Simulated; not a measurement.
Model: beta-cristobalite SiO2(100) with geminal silanols, 2x2 cell, lowest Si atoms H-capped and held; cell 10.3 x 10.3 Å; in-plane lattice constant set by hand; about 5 Å thick over the host's atoms, 20 atoms held. Level of theory: PBE-D3(BJ) (plane waves to 420 eV, PAW). Sampling: 1x1x1 k points. The slab states were run without spin polarisation. No spin-orbit coupling. Slab thickness, cell and mesh are as stated and are not converged limits. Energies are static: no zero-point or thermal part. Each state was relaxed from one prepared geometry.

One TMI a cell is brought to beta-cristobalite SiO2(100) with geminal silanols. Relaxed result near the molecule:

```csv
atom,x (Å),y (Å),z (Å)
O(15),0.552,6.821,4.874
O(19),5.719,6.831,4.863
O(36),1.502,10.364,6.607
H(37),1.448,9.641,7.265
O(40),1.517,5.106,6.558
O(44),4.099,11.069,6.793
H(45),3.154,10.835,6.614
O(46),6.663,10.346,6.617
H(47),6.545,9.688,7.333
O(48),6.618,5.189,6.643
H(49),6.535,4.421,7.229
O(50),4.030,5.880,6.711
H(51),3.103,5.565,6.512
In(a0),3.982,6.848,8.967
C(a1),4.022,4.915,9.982
H(a2),4.870,4.850,10.675
H(a3),3.096,4.749,10.547
H(a4),4.121,4.109,9.241
C(a5),2.110,7.922,8.547
H(a6),1.218,7.468,8.991
H(a7),2.215,8.954,8.908
H(a8),2.010,7.894,7.452
C(a9),5.784,8.084,8.726
H(a10),5.470,9.136,8.784
H(a11),6.548,7.892,9.487
H(a12),6.218,7.851,7.743
```

Question: What is the adsorption energy against the free TMI and the slab before, and how much of it is dispersion?

Answer: -0.92 eV (negative: bound); the D3 term gives -0.48 eV of it. Bonds to the surface: O(50)-In(a0) 2.46 Å.

Here TMI is trimethylindium. The cristobalite slab is an idealised model of a hydroxylated silica surface, not a relaxed bulk phase.
